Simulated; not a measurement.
Band offset of BN/BeO (10-10) on BN by the potential line-up, from a (10-10) superlattice of 4 layers of BN and 4 of BeO (both in the wurtzite type), in-plane lattice that of BN; the cell holds B8N8Be8O8 (BN held in this type, which need not be the stable form). Offsets are the edge of BeO less that of BN.

The numbers are results of PBE (plane waves to 420 eV, PAW), not measurements. Spin–orbit coupling is left out; PBE gaps are too small against experiment. Its k-point mesh 9×6×2, Fermi–Dirac width 0.01 eV.

```
quantity (eV)                                          BN     BeO
-------------------------------------------------  ------  ------
valence edge over the bulk's mean potential (PBE)   9.060   4.818
conduction edge over the same (PBE)                14.288  12.760
```

In the superlattice the mean electrostatic potential energy in BeO lies +1.912 eV against that in BN (PBE).

Work out the offsets and the type of alignment.

Valence: 4.818 − (9.060) + (+1.912) = -2.330 eV. Conduction: 12.760 − (14.288) + (+1.912) = +0.384 eV. The junction is type I (straddling).
